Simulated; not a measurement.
# ZrS2: Hf on a Zr site, symmetric start

Consider a 12-atom supercell of ZrS2 in the CdI2 type structure (space group P-3m1, No. 164; a = 3.6743 Å, c = 5.8603 Å; layered, stacked along the Cartesian z axis) at its relaxed geometry.

Now apply this change: one Zr atom is replaced by Hf, atoms relaxed at fixed cell.

Method: r2SCAN+rVV10, PAW, cutoff 500 eV, spin-orbit coupling left out. Settings: 6×6×6 k-points, 0.01 eV Fermi–Dirac smearing.

The energy gained by relaxation comes out as 0.01 eV and the largest displacement of a host atom from its site in the perfect cell comes out as 0.02 Å. The mean distance from the defect site to its nearest host atoms decreases by 0.02 Å (2.57 Å → 2.55 Å).

Cost of the whole job for the changed cell (relaxation, final SCF and bands): roughly 19 core-minutes.

The cell is small, so the values are those of an ordered compound at a high defect concentration; dilute-limit values will differ. The defect started on the symmetric site and kept its symmetry, so it may sit on a saddle. Seeded moments were not kept for Hf on a Zr site. The defect cell is spin-polarised and ends with 0.0 μB.
